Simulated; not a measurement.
## PtSe2 under a change: biaxial strain −1.00 %, plane normal [001], relaxed out of plane

Base system: PtSe2 in the CdI2 type structure (space group P-3m1, No. 164; a = 3.7385 Å, c = 4.6350 Å; layered; relaxed with 0.1 eV smearing). Axes: x lies along a and z along c of the hexagonal cell.

Now apply this change: compressive biaxial strain of 1.00 % in the plane normal to [001], as in epitaxy on a mismatched substrate; the out-of-plane cell vector and the atoms relax.

The values are results of Kohn–Sham DFT with the PBEsol-D3(BJ) functional, run with PAW and 420 eV plane waves, without spin-orbit coupling, not measurements. k-mesh 18×18×13 (Γ-centred); smearing 0.1 eV (Fermi–Dirac).

```json
[
 {"quantity": "volume per atom", "base": "18.70 Å³", "changed": "18.57 Å³", "shift": "-0.13 Å³"},
 {"quantity": "shortest interatomic distance", "base": "2.500 Å", "changed": "2.492 Å", "shift": "-0.0074 Å"},
 {"quantity": "pressure (mean of the normal stresses, compression positive)", "base": "0.0 GPa", "changed": "1.5 GPa", "shift": "+1.5 GPa"},
 {"quantity": "band gap", "base": "zero", "changed": "zero", "shift": "–"},
 {"quantity": "out-of-plane strain", "base": "–", "changed": "+1.30 %", "shift": "–"},
 {"quantity": "mean in-plane stress (compression positive)", "base": "–", "changed": "+2.2 GPa", "shift": "–"}
]
```

No phonon test of stability was made. The final runs are not spin-polarised.
